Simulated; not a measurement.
# Stackings of Sc-slab on WS2

Shifts are of the upper layer in fractions of its own cell; each row is held in its registry by symmetry or ends near it. The vacuum step is the top level less the bottom one. Sheets (WS2 trigonal-prismatic (1H); layers strained to one cell).

Values marked by level come from PBE+D3(BJ) (plane waves to 420 eV, PAW); PBE (plane waves to 420 eV, PAW); r2SCAN (plane waves to 500 eV, PAW). Geometries and values that name no level are of the first. Scalar-relativistic, without spin–orbit coupling; with elements this heavy it can move edges by tenths of an eV. A dipole correction is on.

```csv
registry and contact,space group,spacing (Å),energy over the lowest (meV/Å²),vacuum step (eV)
"antiparallel, shifted by (1/3,2/3), started at 2.9 Å; facing atoms over hollows or bridges",P3m1,2.15,65.0,-0.70
"antiparallel, shifted by (2/3,1/3), started at 2.9 Å; facing atoms over hollows or bridges",P3m1,1.80,(withheld),-0.56
"parallel, no shift, started at 2.9 Å; facing atoms over hollows or bridges",P3m1,1.81,0.0,-0.61
"parallel, shifted by (1/3,2/3), started at 2.9 Å; facing Sc atop S",P3m1,2.63,67.8,-0.64
"parallel, shifted by (2/3,1/3), started at 2.9 Å; facing atoms over hollows or bridges",P3m1,2.15,61.7,-0.64
```

Q: What belongs in the gaps?

A: 
- antiparallel, shifted by (2/3,1/3), started at 2.9 Å; facing atoms over hollows or bridges, energy over the lowest (meV/Å²): 1.6
